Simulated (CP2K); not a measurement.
Several settings converged on CdI2 (P3m1, 6 atoms in the cell)

```
CdI2
1.0
    4.25816     0.00000     0.00000
   -2.12908     3.68768     0.00000
    0.00000     0.00000    14.52328
Cd I
2 4
Direct
  0.33333   0.66667   0.50348
  0.66667   0.33333   0.00004
  0.00000   0.00000   0.61789
  0.00000   0.00000   0.11789
  0.66667   0.33333   0.38208
  0.33333   0.66667   0.88208
```

Base method: CP2K with LDA (Pade form), GPW, DZVP-MOLOPT-SR-GTH basis, GTH-PADE potentials (GTH_POTENTIALS).

Base settings: CUTOFF = 500 Ry; REL_CUTOFF = 60 Ry; KPOINTS/SCHEME = MONKHORST-PACK 3 3 1; XC_FUNCTIONAL = PADE; Cd/BASIS_SET = DZVP-MOLOPT-SR-GTH; Cd/POTENTIAL = GTH-PADE-q12; I/BASIS_SET = DZVP-MOLOPT-SR-GTH; I/POTENTIAL = GTH-PADE-q7; METHOD = GPW; EPS_DEFAULT = 1e-10.

**The setting basis**

Level: DFT LDA (Pade form), GPW, TZV2P-MOLOPT-SR-GTH basis, GTH-PADE potentials (GTH_POTENTIALS).

Moved along: ADDED_MOS, Cd/BASIS_SET, I/BASIS_SET.

The second cell is the first with its lattice scaled by 0.98.

The mesh stays at the base's, so the ladder's end is converged at best in this setting alone.

The sets are ordered by size and need not be nested.

Only quantities that move along the ladder and can be compared are tabulated; the gap is left out on so coarse a mesh.

```tsv
basis (functions)	free energy less the last step's (meV/atom)	energy of the compressed cell less the first (meV/atom)	pressure (GPa)	largest difference of a force vector from the last step's (eV/Å)
SZV-MOLOPT-SR-GTH (34)	364.33	48.18	2.06	0.537
DZVP-MOLOPT-SR-GTH (102)	40.33	4.85	-0.71	0.076
TZVP-MOLOPT-SR-GTH (136)	8.36	-0.38	-1.05	0.014
TZV2P-MOLOPT-SR-GTH (170)	0.00	-1.01	-1.09	0.000
```

Coarsest basis (functions) that holds the free energy within 5 meV/atom: not settled: the last two steps still differ by 8.4 meV/atom, over half the tolerance, so the ladder does not show it.

Coarsest basis (functions) that holds the energy of the compressed cell less the first within 2 meV/atom of the last step, with all finer ones: TZVP-MOLOPT-SR-GTH (136); the step before is off by 5.9 meV/atom.

Coarsest basis (functions) that holds the forces within 0.02 eV/Å: not settled: the last two steps still differ by 0.014 eV/Å, over half the tolerance, so the ladder does not show it.

**The setting rel cutoff**

The second cell is the first with its lattice scaled by 0.98.

The mesh stays at the base's, so the ladder's end is converged at best in this setting alone.

Only quantities that move along the ladder and can be compared are tabulated; the gap is left out on so coarse a mesh.

| REL_CUTOFF | free energy less the last step's (meV/atom) | energy of the compressed cell less the first (meV/atom) | pressure (GPa) | largest difference of a force vector from the last step's (eV/Å) |
|---|---|---|---|---|
| 20 Ry | -5.66 | 3.71 | -0.59 | 0.070 |
| 30 Ry | -0.20 | 4.67 | -0.71 | 0.001 |
| 40 Ry | 0.00 | 4.85 | -0.71 | 0.000 |
| 100 Ry | 0.00 | 4.85 | -0.71 | 0.000 |

Coarsest REL_CUTOFF that holds the free energy within 1 meV/atom of the last step, with all finer ones: 30 Ry; the step before is off by 5.7 meV/atom.

Coarsest REL_CUTOFF that holds the forces within 0.02 eV/Å of the last step, with all finer ones: 30 Ry; the step before is off by 0.070 eV/Å.

Coarsest REL_CUTOFF that holds the pressure within 0.05 GPa of the last step, with all finer ones: 30 Ry; the step before is off by 0.13 GPa.

On the base run: the starting cell comes from a database of computed structures (which also holds hypothetical and non-ambient phases and stackings), without a prior relaxation at this level. Its lattice was rescaled by up to half a per cent. One atom was moved a little off its site on purpose. Values carry the incompleteness of an atom-centred basis.

Left out of this page: 1 run of the series unsound by tests on forces, stress, charge or solver warnings; 2 runs of the series outside the window shown, repeating another row's setting, or not comparable.
